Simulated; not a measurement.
**(GaN)8/(ZnO)2 wurtzite (11-20) superlattice on ZnO**

A (11-20) superlattice of 8 layers of GaN and 2 of ZnO (both in the wurtzite type), in-plane lattice that of ZnO; the cell holds Ga16N16Zn4O4.

Methods: PBE (plane waves to 420 eV, PAW); HSE06 (plane waves to 420 eV, PAW). Geometries and values that name no level are of the first. No spin–orbit coupling; PBE gaps are too small against experiment. Its k-point mesh 4×5×2, Fermi–Dirac width 0.01 eV. HSE06 ran on meshes of its own (3×3×1); its edges and gaps are taken over the mesh and over extra points off it, mostly where PBE has its edges.

| Item | Value |
|---|---|
| period | 16.04 Å |
| in-plane lattice vector | 5.680 Å |
| strain of bulk GaN held on this lattice, in plane and along the normal | +1.91 and +0.96 %, then -0.83 % |
| PBE gap of the superlattice over the mesh and listed points off it | 1.37 eV |
| HSE06 gap of the superlattice over the mesh and listed points off it | 2.57 eV |

```
CELL_PARAMETERS angstrom
      5.68024     0.00000     0.00000
      0.00000     5.29381     0.00000
      0.00000     0.00000    16.03737
ATOMIC_POSITIONS crystal
  Ga 0.99385 0.00365 0.00187
  N  0.99347 0.37196 0.00095
  Ga 0.67281 0.50365 0.00187
  N  0.67320 0.87196 0.00095
  Ga 0.50024 0.99721 0.09861
  N  0.49588 0.37309 0.09838
  Ga 0.16642 0.49721 0.09861
  N  0.17078 0.87309 0.09838
  Ga 0.99982 0.99703 0.19834
  N  0.99720 0.37323 0.19861
  Ga 0.66685 0.49703 0.19834
  N  0.66947 0.87323 0.19861
  Ga 0.49970 0.99692 0.29792
  N  0.49723 0.37308 0.29773
  Ga 0.16697 0.49692 0.29792
  N  0.16944 0.87308 0.29773
  Ga 0.99970 0.99692 0.39729
  N  0.99723 0.37308 0.39748
  Ga 0.66697 0.49692 0.39729
  N  0.66944 0.87308 0.39748
  Ga 0.49982 0.99703 0.49687
  N  0.49720 0.37323 0.49660
  Ga 0.16685 0.49703 0.49687
  N  0.16947 0.87323 0.49660
  Ga 0.00024 0.99721 0.59660
  N  0.99588 0.37309 0.59683
  Ga 0.66642 0.49721 0.59660
  N  0.67078 0.87309 0.59683
  Ga 0.49385 0.00365 0.69334
  N  0.49347 0.37196 0.69426
  Ga 0.17281 0.50365 0.69334
  N  0.17320 0.87196 0.69426
  Zn 0.00363 0.00161 0.79351
  O  0.00935 0.39224 0.79370
  Zn 0.66304 0.50161 0.79351
  O  0.65732 0.89224 0.79370
  Zn 0.50363 0.00161 0.90170
  O  0.50935 0.39224 0.90152
  Zn 0.16304 0.50161 0.90170
  O  0.15732 0.89224 0.90152
```
